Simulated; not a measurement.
A short convergence ladder for TaS2 (R3m, 3 atoms in the cell)

```
TaS2
1.0
    1.66047     0.95867     6.29677
   -1.66047     0.95867     6.29677
    0.00000    -1.91735     6.29677
Ta S
1 2
Direct
  0.83325   0.83325   0.83325
  0.41820   0.41820   0.41820
  0.58156   0.58156   0.58156
```

Base method: LDA (PW92), default PAW files made with PBE (plane waves).

Base settings: basis.ecutwfc = 420 eV; kpoints.mp_grid.grid = 12 12 12; hamiltonian.xc = lda; hamiltonian.pseudopotentials = {kind: paw} (the program's default PAW files); scf.occupations.method = gaussian; scf.occupations.width = 0.1 eV.

**Zone-centre phonons against the cutoff**

In this ladder: phonons.method = dfpt.

The mesh stays at the base's, so the ladder's end is converged at best in this setting alone.

Frequencies are those of the unrelaxed cell, without the LO-TO term of polar crystals.

Only quantities that move along the ladder and can be compared are tabulated.

```csv
basis.ecutwfc,highest zone-centre frequency (cm⁻¹),lowest optical frequency (cm⁻¹)
210 eV,383.5,214.4
295 eV,389.2,222.3
355 eV,388.5,221.9
420 eV,388.5,221.9
```

Coarsest basis.ecutwfc that holds the lowest optical frequency within 2 cm⁻¹ of the last step, with all finer ones: 295 eV; the step before is off by 7.5 cm⁻¹.

Coarsest basis.ecutwfc that holds the highest zone-centre frequency within 2 cm⁻¹ of the last step, with all finer ones: 295 eV; the step before is off by 5.0 cm⁻¹.

On the base run: the starting cell comes from a database of computed structures (which also holds hypothetical and non-ambient phases and stackings), without a prior relaxation at this level. Its lattice was rescaled by up to half a per cent. Spin polarisation is off; with an odd number of electrons in the cell that forces a metal, and a magnetic state may lie lower. In the base run, with a pressure of about -4 GPa the cell is away from its equilibrium volume at this level.

Keys are those of the program.
